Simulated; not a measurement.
The structure below was relaxed with the program, r2SCAN+rVV10, PAW, cutoff 500 eV, scalar-relativistic without spin-orbit coupling.

```
Se2C
1.0
    3.08646     0.00000     0.00000
   -1.54323     2.67295     0.00000
    0.00000     0.00000     6.10005
C Se
1 2
Direct
  0.00000   0.00000   0.00000
  0.33333   0.66667   0.22529
  0.66667   0.33333   0.77471
```

Problem. Find the space group and the Wyckoff positions.

Solution. Space group P-3m1 (No. 164); a = b = 3.086 Å, c = 6.100 Å, α = β = 90.00°, γ = 120.00°

| atom | site | symmetry | x | y | z |
|---|---|---|---|---|---|
| C | 1a | -3m. | 0.0000 | 0.0000 | 0.0000 |
| Se | 2d | 3m. | 0.3333 | 0.6667 | 0.2253 |

Problem. Describe the coordination.

Solution. The crystal has 3 atoms in its conventional cell. Lattice parameters: a = b = 3.0865 Å, c = 6.1000 Å, α = β = 90.00°, γ = 120.00°. C is surrounded by 6 Se at 2.250 Å (octahedral). Se is surrounded by 3 C at 2.250 Å (trigonal pyramidal). (Neighbours: up to the widest gap in distance over summed covalent radii, below 1.35, at either atom.)

Stability against distortions to lower symmetry was not tested. The final runs are not spin-polarised. The cell is SnSe2, after this change: Sn → C; the result is a hypothetical phase, not in the database extracts checked. The parent's cell (c = 6.23 Å) was first shrunk evenly to c = 5.03 Å for the smaller atom. On relaxing, c grew from there to 6.10 Å, while the space group stayed that of the parent, P-3m1.
